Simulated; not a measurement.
## Sb_Ca in rock-salt CaO

The numbers are results of PBE, PAW (plane waves to 420 eV), not measurements. The supercell holds 64 host sites (2×2×2 repeats of a cell of 8 atoms), with a 2×2×2 shifted k-point sampling for the final energies. Site at the start: the Ca site. Energies of charged states are corrected for periodic images (point charge plus alignment at distant sites). Dielectric constants: PBE linear response of the host. Host gap at this level: 3.66 eV. A cell of this size leaves errors of a few tenths of an eV. Levels are measured in PBE's own, too narrow, gap. Spin–orbit coupling is left out, which matters for these heavy elements. Each state is the lowest found from its start. Charge −1 was run only without spin polarisation; a triplet, with the two Sb 5p electrons parallel, wasn't tried and could lie lower.

Formation energies E_f are given with the Fermi level at the valence-band maximum. Chemical conditions: O-rich (Δμ(Ca) = -5.89 eV, Δμ(Sb) = -3.92 eV, bounded by SbO2 (C2/c); only phases computed here count, gases as isolated molecules at 0 K). Reference phases: Ca: fcc Ca, Sb: rhombohedral Sb.

Charges with a result: +1, 0, −1. Others weren't obtained, and one of them could lie lower, also by skipping a charge.

```csv
charge,moment (μB),point group,largest move off a lattice site (Å),image correction with alignment (eV),"E_f, O-rich (eV)"
+1,not spin-polarised,C3v,0.12,0.27,0.82
0*,1.0,C3v,0.33,–,–
−1,not spin-polarised,C3v,0.61,-0.05,7.63
```

* At charge 0 electrons occupy levels in the energy range of the host's conduction band, so this cell gives the state no level. That doesn't show a shallow state: Sb moves 0.33 Å off its site, while no atom moves more than 0.12 Å at charge +1, which suggests that the added electron is at least partly on Sb.

Point groups are those of the whole cell at tolerances of 0.03 and 0.1 Å ("near" where only the looser one holds); none is given for unsettled states.

Flagged in the runs: a strain field that reaches the edge of the cell.

All states together cost around 5 core-hours (rough).
